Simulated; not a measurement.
**Y2Si (model structure, started from the Cu2Sb type, P4/nmm, No. 129, 6 atoms in the cell): properties by level of theory**

```csv
level (code),lattice constant a (Å),c axis length (Å),formation enthalpy (eV/atom)
PBE,4.352,8.009,-0.538
PBEsol,4.287,7.946,-0.577
PBE-D3(BJ),4.288,7.945,-0.581
```

The program's density-functional and Hartree–Fock values are scalar-relativistic unless marked +SOC, with PAW data made under PBE.

Static lattice: no zero-point or thermal effects.

A model structure was made by putting elements into a prototype or built by hand; it is no filed structure, need not be a known phase, and can be a saddle point held by its symmetry.

The program is a code for electronic structure.
